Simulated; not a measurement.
## bixbyite In2O3: the defect Ga_In

Level of theory: PBE, PAW (plane waves to 420 eV). Cell: 80 sites, 1×1×1 repeats of a cell of 80 atoms; final energies on a 2×2×2 Γ-centred mesh. Site at the start: the less symmetric of the two kinds of indium site, on a twofold axis. Charged cells carry a point-charge image correction with potential alignment at far atoms. Dielectric constants: PBE linear response of the host. Host gap at this level: 0.94 eV. These values are not converged in cell size to better than tenths of an eV. Levels are measured in PBE's own, too narrow, gap. Spin–orbit coupling is left out. Each state is the lowest found from its start.

Formation energies E_f are given with the Fermi level at the valence-band maximum. Chemical conditions: In-rich (Δμ(In) = 0.00 eV, Δμ(Ga) = -0.67 eV, bounded by beta Ga2O3; only phases computed here count, gases as isolated molecules at 0 K); O-rich (Δμ(In) = -3.89 eV, Δμ(Ga) = -4.56 eV, bounded by beta Ga2O3; only phases computed here count, gases as isolated molecules at 0 K). Reference phases: Ga: alpha gallium, In: tetragonal indium.

Charges with a result: +1, 0, −1. Others weren't obtained, and one of them could lie lower, also by skipping a charge.

```
charge         moment (μB)  point group  largest move off a lattice site (Å)  image correction with alignment (eV)  E_f, In-rich (eV)  E_f, O-rich (eV)
------  ------------------  -----------  -----------------------------------  ------------------------------------  -----------------  ----------------
+1*             fractional            –                                 0.14                                     –                  –                 –
0       not spin-polarised           C2                                 0.14                                  0.00               0.49              0.49
−1*               quenched            –                                 0.14                                     –                  –                 –
```

* At this level the carrier isn't localised at the defect: at charge +1 holes occupy the valence band; at charge −1 electrons occupy the conduction band. Such a state is shallow or no state of the defect, and this cell gives it no level.

Point groups are those of the whole cell at tolerances of 0.03 and 0.1 Å ("near" where only the looser one holds); none is given for unsettled states.

Starting moments that weren't kept: charge −1 began with 1 μB and ended with 0.0.

Flagged in the runs: a host whose relaxation on this sampling wasn't shown to rest, host ions not shown at rest.

All states together cost about 110 core-minutes (a rough figure).
